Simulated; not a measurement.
Step 2 of the relaxation of Li interstitial in zinc-blende InP, charge +1: positions (Å) and forces (eV/Å). Level of theory: PBE, PAW (plane waves to 420 eV). 2×2×2 shifted k-points, no spin polarisation. The relaxation began from host sites, with small random moves. Other starts of this defect can end lower.

```
65
Lattice="11.9200 0.0000 0.0000 0.0000 0.0000 -11.9200 0.0000 11.9200 0.0000" Properties=species:S:1:pos:R:3:forces:R:3 pbc="T T T"
In    -0.1103    -0.0874     0.0745    0.2221    0.1863   -0.1726
In    -0.0738     3.0945    -3.0677    0.0851   -0.1591    0.1349
In     3.0578     3.0777     0.1044   -0.0811   -0.0396   -0.0854
In     3.0740    -0.1010    -3.0782   -0.1430    0.0821    0.0845
P      1.5011     4.4513    -1.4911   -0.0170    0.0384    0.0262
P      1.4854     1.4889    -4.4236    0.0531    0.0233   -0.1130
P      4.4016     1.4903    -1.4869    0.1695    0.0263   -0.0112
P      4.4750     4.4724    -4.4739    0.0470    0.0375   -0.0405
In    -0.0141     5.9637     0.0089    0.1172   -0.0592   -0.0739
In    -0.0148     8.9380    -2.9997    0.1280    0.0941    0.1113
In     2.9948     8.9401     0.0155   -0.1247    0.0670   -0.1194
In     3.0007     5.9664    -2.9976   -0.0880   -0.0539    0.0990
P      1.4904    10.4650    -1.4926   -0.0239   -0.0751    0.0007
P      1.4942     7.4511    -4.4694   -0.0224    0.0011   -0.0165
P      4.4688     7.4535    -1.4896    0.0164    0.0094   -0.0042
P      4.5120    10.3902    -4.5079    0.1310   -0.1358   -0.1796
In    -0.0106    -0.0050    -5.9609    0.1055    0.0580    0.0672
In    -0.0153     2.9904    -8.9385    0.1044   -0.0801   -0.0864
In     2.9907     2.9926    -5.9564   -0.1236   -0.0961    0.0801
In     2.9847    -0.0051    -8.9419   -0.0999    0.0827   -0.0915
P      1.4864     4.4640    -7.4478    0.0125    0.0292   -0.0054
P      1.4797     1.4890   -10.4751   -0.0185   -0.0101    0.0984
P      4.4590     1.4945    -7.4530    0.0304   -0.0278    0.0200
P      4.5154     4.5154   -10.3831    0.0877    0.0514    0.0611
In    -0.0026     5.9731    -5.9692    0.1242    0.0593   -0.0819
In     0.0027     8.9339    -8.9322    0.1175   -0.0846    0.0524
In     2.9838     8.9292    -5.9724   -0.1270   -0.0539   -0.0809
In     2.9811     5.9707    -8.9254   -0.1480    0.0533    0.0596
P      1.4908    10.4345    -7.4528    0.0006    0.0108    0.0429
P      1.4921     7.4495   -10.4341   -0.0126   -0.0041    0.0234
P      4.4770     7.4510    -7.4540    0.0204    0.0102    0.0317
P      4.4642    10.4373   -10.4333    0.1132   -0.0564    0.0867
In     5.9497    -0.0010    -0.0004   -0.0474    0.0545   -0.0589
In     5.9464     2.9802    -2.9857   -0.0398   -0.0559    0.0882
In     8.9404     2.9907     0.0105    0.0618   -0.0703   -0.1053
In     8.9400    -0.0062    -2.9961    0.0571    0.0935    0.1133
P      7.4479     4.4636    -1.4925   -0.0178   -0.0179   -0.0018
P      7.4449     1.4884    -4.4669   -0.0284    0.0114   -0.0062
P     10.4661     1.5038    -1.5037   -0.0564   -0.0076    0.0122
P     10.3916     4.5067    -4.5108   -0.1355    0.1537   -0.1058
In     5.9729     5.9704    -0.0040    0.0630    0.0652   -0.1043
In     5.9709     8.9362    -2.9778    0.1013   -0.0936    0.1361
In     8.9368     8.9336    -0.0021   -0.1139   -0.0662   -0.0935
In     8.9314     5.9699    -2.9750   -0.0715    0.0534    0.0794
P      7.4535    10.4397    -1.4895   -0.0177    0.0001   -0.0006
P      7.4506     7.4517    -4.4699    0.0031    0.0013   -0.0321
P     10.4349     7.4539    -1.4909   -0.0154   -0.0137   -0.0161
P     10.4298    10.4373    -4.4702   -0.0616   -0.0977   -0.0940
In     5.9642     0.0024    -5.9739    0.0790    0.1232   -0.0760
In     5.9733     2.9720    -8.9288    0.0737   -0.0667    0.0568
In     8.9292     2.9739    -5.9682   -0.0839   -0.0773   -0.0725
In     8.9335    -0.0005    -8.9369   -0.0711    0.0976    0.0709
P      7.4535     4.4742    -7.4524   -0.0001   -0.0020    0.0163
P      7.4512     1.4887   -10.4392   -0.0231   -0.0115    0.0114
P     10.4323     1.4893    -7.4495   -0.0201   -0.0054   -0.0200
P     10.4292     4.4720   -10.4319   -0.0459    0.0475    0.0557
In     5.9655     5.9641    -5.9642   -0.0028   -0.0234    0.0205
In     5.9621     8.9422    -8.9392   -0.0234    0.0442   -0.0611
In     8.9359     8.9398    -5.9636    0.0429    0.0257    0.0494
In     8.9399     5.9641    -8.9400    0.0088   -0.0259   -0.0311
P      7.4509    10.4295    -7.4499   -0.0055   -0.0118   -0.0284
P      7.4508     7.4518   -10.4287    0.0150    0.0266    0.0157
P     10.4259     7.4528    -7.4535   -0.0134    0.0207    0.0081
P     10.4042    10.3989   -10.4039   -0.2327   -0.2024    0.2356
Li     1.5180     1.4511    -1.5053   -0.0349    0.0457    0.0205
```

The cell's energy here lies 0.059 eV above the relaxed end, reached after 4 steps.
